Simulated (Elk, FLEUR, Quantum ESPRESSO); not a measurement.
**Tb₂SO₂ (P-3m1, 5 atoms in the cell) computed with different codes at matched settings**

Self-consistent single point.

```yaml
crystal:
  lattice:
    - [3.80964, 0.00000, 0.00000]
    - [-1.90482, 3.29924, 0.00000]
    - [0.00000, 0.00000, 6.61389]
  atoms:
    - { symbol: Tb, position: [0.66667, 0.33333, 0.71733], spin: 6.0 }
    - { symbol: Tb, position: [0.33333, 0.66667, 0.28267], spin: 6.0 }
    - { symbol: S, position: [0.00000, 0.00000, 0.00000] }
    - { symbol: O, position: [0.66667, 0.33333, 0.37090] }
    - { symbol: O, position: [0.33333, 0.66667, 0.62910] }
```
(The spins are starting values, not results.)

All programs got the same cell, k-point mesh and kind of occupations, and a ferromagnetic start, with FLEUR starting from 5 instead of 6 μB per Tb (in FLEUR's words: jspins = 2; fermiSmearingEnergy = 0.00073499 Htr; mesh (inpgen div1-3) = 5 5 3); potentials, basis and cutoffs are each program's usual ones.

```tsv
code	model	largest force (eV/Å)	size of the net moment (μB/atom)	cutoff
FLEUR	PBEsol, all-electron FLAPW (FLEUR), scalar-relativistic valence	0.046	2.40	Kmax 4.2 1/bohr
Elk	PBEsol, all-electron FP-LAPW, Elk's shipped species files, APW+lo basis with extra local orbitals	–	2.40	rgkmax 7.5
Quantum ESPRESSO	PBEsol, SSSP 1.1.2 efficiency (PBE) pseudopotentials	0.035	2.40	55 Ry
```

Size of the force on each atom (eV/Å): Sizes of forces hide their directions: on the Tb atoms the two programs' forces point in opposite directions along c, on the O atoms in the same one.

```csv
code,Tb1,Tb2,S3,O4,O5
FLEUR,0.046,0.046,0.000,0.022,0.022
Quantum ESPRESSO,0.035,0.035,0.000,0.032,0.032
```

A dash marks a value that a program does not give, or that is left out as unsure.

The spread over the programs that give each value: size of the largest force within 0.011 eV/Å (though the forces are opposite in direction, so they do not agree that closely); size of the net moment within 0.00 μB/atom.

The starting cell comes from a database of computed structures (which also holds hypothetical and non-ambient phases and stackings), without a prior relaxation at this level. On FLEUR's run: Spin-orbit coupling is off. The magnetic order is the one reached from the typed start; others were not searched systematically. With U or open f shells several self-consistent states can exist. The f electrons are in the valence without U or exact exchange, which can misplace them near the Fermi level. Spin-orbit terms, which matter for f shells, are left out. Values depend on the basis (sphere radii, cutoffs, local orbitals), which need not be converged.

### Question
Why do the programs differ, and what cannot be compared?

### Answer
Differences of this kind can come from the potentials, where these differ, and from what each basis and cutoff leave unconverged. The zero of total energies and Fermi levels follows the potentials and each program's conventions, so they are not compared here. FLEUR and Elk treat all electrons, but the usual bases taken here (sphere radii, linearisation, local orbitals, empty states) were not tested for convergence, so the values are no reference for the others. Site moments depend on each program's spheres or projections; the total moment of the cell does not.

Left out of this page: unnamed code (with a known weakness of the program).
